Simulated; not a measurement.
Converging the plane-wave cutoff: TiB2 (P6mm, 3 atoms in the cell)

```
CELL_PARAMETERS angstrom
      1.50743    -2.61094     0.00000
      1.50743     2.61094     0.00000
      0.00000     0.00000     3.21385
ATOMIC_POSITIONS crystal
  Ti 0.00000 0.00000 0.01556
  B  0.33333 0.66667 0.50000
  B  0.66667 0.33333 0.50000
```

Computed with PBE (plane waves, PAW).

Base settings: basis.ecutwfc = 420 eV; kpoints.mp_grid.grid = 13 13 10; hamiltonian.xc = pbe; hamiltonian.pseudopotentials = {kind: paw} (the program's default PAW files); scf.occupations.method = fermi_dirac; scf.occupations.width = 0.1 eV.

The second cell is the first with its lattice scaled by 0.98.

The mesh stays at the base's, so the ladder's end is converged at best in this setting alone.

The first pressure column holds the program's estimate of the finite-basis (Pulay) stress, which hides part of the cutoff error; the other is without it.

Only quantities that move along the ladder and can be compared are tabulated.

The count of work is k-points × plane waves × bands × iterations; it is no time. 

The starting cell has typed, rounded lattice constants, without a prior relaxation at this level. Its lattice was rescaled by up to half a per cent. One atom was moved a little off its site on purpose. Spin polarisation is off. In the base run, with a pressure of about 4 GPa the cell is away from its equilibrium volume at this level.

| basis.ecutwfc | free energy less the last step's (meV/atom) | energy of the compressed cell less the first (meV/atom) | pressure (GPa) | pressure without the Pulay estimate (GPa) | largest difference of a force vector from the last step's (eV/Å) | count of work / last |
|---|---|---|---|---|---|---|
| 145 eV | 9798.00 | 18.05 | -9.63 | -473.46 | 1.129 | 0.060 |
| 170 eV | 5065.76 | 41.35 | 1.07 | -294.24 | 0.064 | 0.090 |
| 190 eV | 2919.97 | 34.58 | 5.67 | -192.73 | 0.434 | 0.090 |
| 210 eV | 1635.54 | 45.03 | 6.46 | -122.47 | 0.341 | 0.10 |
| 230 eV | 891.63 | 43.75 | 4.93 | -75.05 | 0.153 | 0.11 |
| 250 eV | 466.15 | 51.94 | 7.06 | -43.16 | 0.025 | 0.11 |
| 295 eV | 89.28 | 43.34 | 5.25 | -7.41 | 0.046 | 0.15 |
| 335 eV | 20.77 | 40.55 | 4.26 | 1.27 | 0.014 | 0.19 |
| 380 eV | 5.21 | 40.43 | 4.28 | 3.59 | 0.000 | 0.22 |
| 420 eV | 1.88 | 40.47 | 4.31 | 4.08 | 0.001 | 0.27 |
| 460 eV | 0.90 | 40.44 | 4.30 | 4.22 | 0.000 | 0.30 |
| 505 eV | 0.53 | 40.43 | 4.30 | 4.27 | 0.000 | 0.34 |
| 565 eV | 0.37 | 40.42 | 4.29 | 4.28 | 0.000 | 0.41 |
| 630 eV | 0.26 | 40.41 | 4.29 | 4.27 | 0.000 | 0.48 |
| 735 eV | 0.10 | 40.40 | 4.29 | 4.28 | 0.000 | 0.61 |
| 840 eV | 0.04 | 40.40 | 4.29 | 4.28 | 0.000 | 0.75 |
| 1010 eV | 0.00 | 40.40 | 4.29 | 4.29 | 0.000 | 1.0 |

Coarsest basis.ecutwfc that holds the free energy within 1 meV/atom of the last step, with all finer ones: 460 eV, at 0.30 of the last step's count of work; the step before is off by 1.9 meV/atom.

Coarsest basis.ecutwfc that holds the pressure without the Pulay estimate within 1 GPa of the last step, with all finer ones: 380 eV, at 0.22 of the last step's count of work; the step before is off by 3.0 GPa.

Coarsest basis.ecutwfc that holds the forces within 0.01 eV/Å of the last step, with all finer ones: 380 eV, at 0.22 of the last step's count of work; the step before is off by 0.014 eV/Å.

The energy difference between the two cells stays within 1 meV/atom of the last step's from 335 eV on, the total only from 460 eV on: much of the error is common to both cells and cancels.

At the lowest cutoff the pressure without the Pulay estimate lies 478 GPa under the last step's, the usual sign of Pulay stress in an incomplete plane-wave basis.

Keys are those of the program.
